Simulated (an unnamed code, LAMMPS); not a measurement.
Σ41 (001) twist, annealed from start 1, in Al (fcc)

Cell 18.30 × 18.30 × 32.29 Å, Al652, 652 atoms. Prepared with Mendelev's EAM (Al_mm.eam.fs) (LAMMPS): 40 ps at 600 K, cooling over 40 ps and minimisation with the cell free along the normal, at the potential's lattice parameter; then scaled to the PBE one. 

Calculation: PBE, support functions at accuracy medium on the grid of 420 eV (PAW; the unnamed code).

Basis: localised support functions (accuracy medium) on a full density matrix. k-points: zone centre alone; occupations: Fermi-Dirac, 0.10 eV; spin polarisation not allowed. No spin-orbit coupling.

```json
{
 "coordination (neighbours within 3.419 Å)": "7.4 % 11-fold, 92.6 % 12-fold",
 "Al-Al bonds, mean ± spread": "2.857 ± 0.012 Å",
 "pressure": "-0.08 GPa",
 "cost_of_the_final_run": "around 110 core-minutes (rough), 11 SCF iterations, 12 GiB"
}
```
